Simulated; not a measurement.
Start of a relaxation of WS2 on BP-ML (WS2 trigonal-prismatic (1H); BP-ML is planar boron phosphide; facing S atop P, held by symmetry; BP-ML a predicted or substrate-bound sheet, here free; layers strained to one cell):

```yaml
crystal:
  lattice:
    - [3.20577, 0.00000, 0.00000]
    - [-1.60289, 2.77628, 0.00000]
    - [0.00000, 0.00000, 24.49000]
  atoms:
    - { symbol: B, position: [0.33333, 0.66667, 0.36750] }
    - { symbol: P, position: [0.66667, 0.33333, 0.36750] }
    - { symbol: S, position: [0.66667, 0.33333, 0.50429] }
    - { symbol: W, position: [0.33333, 0.66667, 0.56840] }
    - { symbol: S, position: [0.66667, 0.33333, 0.63250] }
```

Computed with PBE+D3(BJ) (plane waves to 420 eV, PAW). Scalar-relativistic, without spin–orbit coupling. Its k-point mesh 12×12×1, Fermi–Dirac width 0.01 eV. A dipole correction is on.

Held fixed: the whole cell; free forces relaxed under 0.012 eV/Å.

**Question.** What does it relax into, and how much energy is released?

**Answer.** The energy falls by 0.009 eV, and the end has space group P3m1, which the start had and the run cannot lower; the largest move of an atom within the cell is 0.099 Å (B1).

```yaml
crystal:
  lattice:
    - [3.20577, 0.00000, 0.00000]
    - [-1.60289, 2.77628, 0.00000]
    - [0.00000, 0.00000, 24.49000]
  atoms:
    - { symbol: B, position: [0.33333, 0.66667, 0.36345] }
    - { symbol: P, position: [0.66667, 0.33333, 0.36365] }
    - { symbol: S, position: [0.66667, 0.33333, 0.50737] }
    - { symbol: W, position: [0.33333, 0.66667, 0.57100] }
    - { symbol: S, position: [0.66667, 0.33333, 0.63470] }
```
